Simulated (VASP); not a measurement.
# GaP: energy against strain

GaP (zinc blende, F-43m, 20.808 Å³/atom at rest, cube axes along x, y and z) under an equal strain ε along x and y, with z held. PBE in VASP (plane waves, PAW), 480 eV, 10×10×10 Γ-centred mesh, Gaussian smearing 0.05 eV; ions are relaxed within the symmetry of each cell.

Here s stands for strain and y for E less E0.

```
strain (%)  E less E0 (meV/atom)
----------  --------------------
-1.50                       6.27
-1.00                       2.95
-0.50                       0.87
0.00                        0.00
0.50                        0.30
1.00                        1.71
1.50                        4.20
3.00                           ?
```

### Question
Using a parabola, estimate the missing y at s = 3.00 from the other rows, showing the fit.

### Answer
Least squares gives y = 0.003 - 0.6614·s + 2.3257·s². Residuals (row less fit): 0.042, -0.040, -0.045, -0.003, 0.046, 0.043, -0.044; standard error 0.053 (degrees of freedom: 4). Twice the quadratic coefficient over the volume, 2 × 2.3257 meV × 10⁴ × 0.1602 / 20.808 Å³, is the elastic constants 2(C11 + C12) = 358 ± 4 GPa. At the withheld row, y = 0.003 - 0.6614 × 3.0 + 2.3257 × 3.0² = 18.950 meV/atom. The calculation gives 17.73 meV/atom, 1.220 meV/atom below the prediction (6.9 % of the range of y in the table). The row lies outside the fitted rows, so this is an extrapolation. From the scatter of the fitted rows alone, a prediction at this place has a standard error of 0.203 meV/atom, so the miss is 6.0 times that.

One order more, fitted to all 13 runs of the series, follows each within 0.01, so the miss is the next term of a smooth law. Rows are the converged runs of the series near zero and its far end; series whose fitted rows scatter by over a few per cent of the range, as at a crossing or softening among them, aren't shown in this form. Most that stay on the fit to the last digits aren't either.
